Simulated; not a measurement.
**InP: response to strain**

Consider InP in the zinc blende structure (space group F-43m, No. 216; a = 5.878 Å). Axes: x, y, z lie along the cube axes.

Strains are applied to the cell and any free atomic positions relax.

Level of theory: PBEsol/PAW, no SOC.

Notes on the quantities. pressure: mean of the normal stresses, compression positive.

```json
[
 {"change": "base", "electron mass": "0.046 mₑ (at Γ)", "pressure": "0.00 GPa", "volume per atom": "25.39 Å³"},
 {"change": "uniaxial strain ε_zz = −3.00 %", "electron mass": "0.052 mₑ along z, 0.059 mₑ across (at Γ)", "pressure": "2.15 GPa", "volume per atom": "24.63 Å³"},
 {"change": "uniaxial strain ε_zz = −2.00 %", "electron mass": "0.050 mₑ along z, 0.055 mₑ across (at Γ)", "pressure": "1.40 GPa", "volume per atom": "24.88 Å³"},
 {"change": "uniaxial strain ε_zz = −1.50 %", "electron mass": "0.048 mₑ along z, 0.052 mₑ across (at Γ)", "pressure": "1.04 GPa", "volume per atom": "25.01 Å³"},
 {"change": "uniaxial strain ε_zz = −1.00 %", "electron mass": "0.048 mₑ along z, 0.050 mₑ across (at Γ)", "pressure": "0.68 GPa", "volume per atom": "25.14 Å³"},
 {"change": "uniaxial strain ε_zz = −0.50 %", "electron mass": "0.048 mₑ (at Γ)", "pressure": "0.34 GPa", "volume per atom": "25.26 Å³"},
 {"change": "uniaxial strain ε_zz = +0.50 %", "electron mass": "0.044 mₑ (at Γ)", "pressure": "-0.33 GPa", "volume per atom": "25.52 Å³"},
 {"change": "uniaxial strain ε_zz = +1.50 %", "electron mass": "0.043 mₑ along z, 0.038 mₑ across (at Γ)", "pressure": "-0.97 GPa", "volume per atom": "25.77 Å³"},
 {"change": "uniaxial strain ε_zz = +2.50 %", "electron mass": "0.040 mₑ along z, 0.033 mₑ across (at Γ)", "pressure": "-1.57 GPa", "volume per atom": "26.03 Å³"},
 {"change": "uniaxial strain ε_zz = +3.00 %", "electron mass": "0.039 mₑ along z, 0.031 mₑ across (at Γ)", "pressure": "-1.86 GPa", "volume per atom": "26.15 Å³"}
]
```

The levels and masses belong to the bands next to the band gap. Masses are band curvatures over ±0.01 Å⁻¹ around the edge. No phonon test of stability was made.
